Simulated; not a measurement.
Amorphous Si24O48H2

It comes from a melt-quench run on a machine-learned potential (CHGNet), relaxed afterwards by DFT. O atoms were pushed apart under 1.9 Å during the dynamics, to hinder bonds among them. The hot cell started wider than the set density and was brought back towards it in steps. It is the lowest in DFT energy of 2 quenches. It is a model cell: composition and starting density were chosen by hand, and all elements were melted together. No dispersion term was used. It was annealed in between by ab initio MD, 121 steps of 0.5 fs from 1760 K. Cycles of charging and discharging annealed it further.

Methods: PBE, scalar-relativistic without spin-orbit coupling; r2SCAN, scalar-relativistic without spin-orbit coupling; HSE06, scalar-relativistic without spin-orbit coupling. Geometry, pressure, stress and energy are those of the PBE run. Its sampling: a 2×2×2 Γ-centred mesh; Fermi-Dirac width 0.02 eV; no spin polarisation. Other functionals are single points at the zone centre (r2SCAN at 500 eV; exact exchange cut at the cell's faces), free to take moments where seeds were set. The usual formal charges leave 2 electrons over, so the level spacing at the Fermi energy parts defect or band states and needn't be the band gap. At PBE the levels at the filled edge of the gap are localised (band-tail or defect states), and the nearest spread-out levels lie 5.1 eV apart at the zone centre.

- Number of atoms in the cell: 74
- Density (held, not predicted): 2.16 g/cm^3
- Volume per atom: 14.97 Å³
- Pressure on a 2×2×2 Γ-centred mesh: -1.32 GPa
- Largest force and stress component on that mesh (the relaxation ran on the zone centre alone): 0.18 eV/Å and 2.5 GPa
- Energy relative to alpha cristobalite + H2 gas (lowest mix at this level among the phases computed, not always the ambient ones): 0.137 eV/atom
- Level spacing at the Fermi energy on a 2×2×2 Γ-centred mesh (PBE): 1.54 eV
- Level spacing at the Fermi energy at the zone centre (PBE): 1.67 eV
- Level spacing at the Fermi energy at the zone centre (r2SCAN): 2.03 eV
- Level spacing at the Fermi energy at the zone centre (HSE06): 2.72 eV

Neighbours within Si-Si 2.60 Å, Si-O 1.96 Å, Si-H 1.70 Å, O-O 1.58 Å, O-H 1.16 Å, H-H 0.90 Å count as bonded. Two cations that share two anions don't count as bonded, nor two that share one unless they lie closer than Si-Si 2.38 Å.

| Item | Result |
|---|---|
| Mean coordination of Si by anions | 3.96 (1 with 3, 23 with 4) |
| Mean coordination of O | 2.02 (47 with 2, 1 with 3) |
| Mean coordination of H | 1.00 (2 with 1) |
| Mean Si-O bond | 1.645 Å (spread 0.036 Å, 95 counted) |
| Mean O-H bond | 1.044 Å (spread 0.027 Å, 2 counted) |

Its density started from a set value of 2.16 g/cm³. The simulated quench (nominally 390 K/ps over its main leg) is rapid and tends to freeze in more defects than a deposited or slowly cooled glass has. A cell of this size samples the disorder only roughly. The volume was held where the preparation left it and the shape relaxed, at a PBE pressure of -1.3 GPa (tension). Stress components on the final sampling reach 2.5 GPa. On a 2×2×2 Γ-centred mesh force components of up to 0.18 eV/Å stay, since the relaxation ran on the zone centre alone. Cycles of charging lowered its energy after that relaxation.
